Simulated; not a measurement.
Consider F vacancy in InF3 (R-3c), charge state +1. Level of theory: PBE, PAW (plane waves to 420 eV).

Settings: 96 host sites, the relaxed PBE lattice, the Γ point alone, smearing 0.01 eV, spin-restricted, no image-charge correction. No zero-point or tunnelling terms. The charge state is imposed; whether it is stable for some Fermi level was not computed. Forms of the defect that were not tried may lie lower.

Image 4 of the converged band (a nearby F atom hops onto the vacant site), 0.36 eV above the start, with the true forces in eV/Å:

```xyz
95
Lattice="11.148 0.000 0.000 -5.574 9.655 0.000 0.000 0.000 14.597" Properties=species:S:1:pos:R:3:forces:R:3 pbc="T T T"
In    -0.026     3.071     2.372   -0.0789    0.0593   -0.1045
In    -2.757     8.119     2.503   -0.0002    0.0074    0.0072
In     5.524     3.252     2.467    0.0013    0.0022   -0.0003
In     2.799     8.035     2.428    0.0004   -0.0060    0.0001
In     0.034    -0.094    -0.014   -0.0006   -0.0082    0.0019
In    -2.910     4.992     0.009    0.0136    0.0182    0.0551
In     5.591     0.031     0.033   -0.0001    0.0013    0.0038
In     2.745     4.850    -0.020    0.0009   -0.0078    0.0035
F     -3.844     9.363     1.216    0.0072   -0.0037   -0.0114
F      4.379     4.537     1.252    0.0162    0.0062   -0.0049
F      1.711     9.373     1.218    0.0010    0.0017   -0.0052
F      1.119     1.851     3.661   -0.0352    0.0890   -0.0625
F     -1.696     6.699     3.618   -0.0067    0.0070    0.0019
F      6.663     1.925     3.633   -0.0002   -0.0009   -0.0043
F      3.903     6.734     3.644    0.0007   -0.0026   -0.0011
F     -0.591     1.386     1.320   -0.0152   -0.0603   -0.0044
F     -3.394     6.507     1.287   -0.0224    0.0170    0.0162
F      4.984     1.640     1.223   -0.0017   -0.0044   -0.0048
F      2.155     6.449     1.199   -0.0003    0.0028   -0.0038
F      3.478     0.017     3.717   -0.0103    0.0183   -0.0062
F      0.409     4.816     3.439   -0.0189    0.0098   -0.0240
F      8.953     0.001     3.633   -0.0017   -0.0041    0.0012
F      6.165     4.857     3.654    0.0095    0.0029   -0.0102
F      1.552     3.515     1.119    0.0451   -0.0154   -0.0109
F     -1.088     8.351     1.230   -0.0052   -0.0068   -0.0023
F      7.152     3.646     1.178   -0.0086   -0.0283   -0.0331
F      4.473     8.248     1.159   -0.0034   -0.0186   -0.0131
F     -1.744     2.925     3.527   -0.0229    0.0051   -0.0003
F     -4.456     7.802     3.694   -0.0054    0.0054    0.0061
F      3.844     2.936     3.678    0.0031    0.0154    0.0035
F      1.103     7.712     3.629    0.0013    0.0010   -0.0050
In    -0.031     0.025     7.304   -0.0010   -0.0026   -0.0072
In    -2.774     4.826     7.290   -0.0010    0.0000   -0.0046
In     5.589    -0.031     7.278   -0.0094    0.0023   -0.0153
In     2.802     4.778     7.277   -0.0041   -0.0056   -0.0092
In     2.801     1.596     4.920   -0.0323    0.0152   -0.0300
In    -0.001     6.393     4.829   -0.0010   -0.0095   -0.0117
In     8.354     1.611     4.842    0.0025    0.0039   -0.0066
In     5.578     6.459     4.885    0.0019    0.0001   -0.0048
F      4.518     1.355     6.118   -0.0459   -0.0096   -0.0215
F      1.696     6.053     6.010    0.0002    0.0005   -0.0028
F     10.066     1.341     6.040   -0.0045   -0.0008    0.0072
F      7.266     6.154     6.101   -0.0018   -0.0003    0.0006
F     -1.691     3.521     8.544   -0.0020   -0.0017    0.0029
F     -4.521     8.356     8.531    0.0020    0.0021   -0.0029
F      3.904     3.445     8.482   -0.0054   -0.0005   -0.0012
F      1.081     8.220     8.431    0.0012    0.0087   -0.0145
F      2.137     3.186     6.100   -0.0197    0.0005    0.0037
F     -0.576     8.029     6.033    0.0011   -0.0088   -0.0076
F      7.792     3.224     6.059   -0.0021   -0.0017    0.0011
F      4.961     8.062     6.094   -0.0039   -0.0044    0.0045
F      0.514     1.611     8.581   -0.0013   -0.0026    0.0045
F     -2.196     6.441     8.504   -0.0002   -0.0032    0.0017
F      6.215     1.525     8.577   -0.0058   -0.0047   -0.0126
F      3.455     6.373     8.472    0.0126   -0.0090   -0.0081
F      1.709     0.287     6.146   -0.0164    0.0052   -0.0201
F     -1.084     5.086     6.060    0.0005   -0.0009    0.0018
F      7.286     0.291     6.081   -0.0057    0.0073   -0.0068
F      4.485     5.097     6.063    0.0016   -0.0056   -0.0044
F      1.126     4.554     8.540    0.0041    0.0030    0.0011
F     -1.686     9.363     8.487    0.0016    0.0000    0.0004
F      6.706     4.481     8.531    0.0004    0.0002    0.0016
F      3.839     9.361     8.513    0.0049   -0.0003    0.0064
In     2.784     1.608    12.166   -0.0016    0.0002    0.0018
In    -0.021     6.498    12.153    0.0010   -0.0065    0.0015
In     8.293     1.385    12.034   -0.0229   -0.0478   -0.0418
In     5.536     6.419    12.079    0.0117   -0.0153    0.0066
In    -0.004     3.268     9.757    0.0004   -0.0003   -0.0036
In    -2.803     8.063     9.697    0.0001   -0.0013   -0.0011
In     5.586     3.172     9.713   -0.0004   -0.0043   -0.0050
In     2.766     7.945     9.638    0.0005   -0.0247   -0.0192
F      1.668     2.936    10.974   -0.0059   -0.0035    0.0013
F     -1.112     7.788    10.927   -0.0046   -0.0025    0.0052
F      7.267     2.894    11.045   -0.0076   -0.0105   -0.0110
F      4.418     7.791    10.944   -0.0066   -0.0179    0.0044
F      3.938     0.333    13.382    0.0035   -0.0014   -0.0023
F      1.050     5.194    13.389    0.0092   -0.0005   -0.0066
F      9.471     0.340    13.374    0.0008    0.0153   -0.0076
F      6.702     5.029    13.232    0.0572    0.0031    0.0140
F      2.197     0.007    10.945    0.0019   -0.0021    0.0013
F     -0.640     4.846    10.998    0.0012   -0.0093    0.0044
F      7.624    -0.127    10.849   -0.0320   -0.0281   -0.0192
F      4.958     4.812    10.877    0.0094   -0.0101    0.0084
F      3.334     3.227    13.387    0.0056   -0.0002   -0.0104
F      0.603     8.128    13.339   -0.0044   -0.0002   -0.0007
F      9.809     3.760    14.940    0.2090    0.1740    0.4830
F      6.181     7.952    13.372    0.0098   -0.0078   -0.0088
F     -1.133     2.018    11.099   -0.0121    0.0081    0.0117
F     -3.907     6.736    10.912    0.0030   -0.0021   -0.0039
F      4.499     1.901    10.978   -0.0002   -0.0015   -0.0020
F      1.676     6.683    10.918    0.0054   -0.0088   -0.0137
F      1.100     1.253    13.385   -0.0027   -0.0037   -0.0026
F     -1.745     6.223    13.384    0.0091   -0.0591   -0.0097
F      6.806     1.394    13.471    0.0134   -0.0041   -0.0078
F      3.895     6.122    13.349    0.0154   -0.0072    0.0000
```
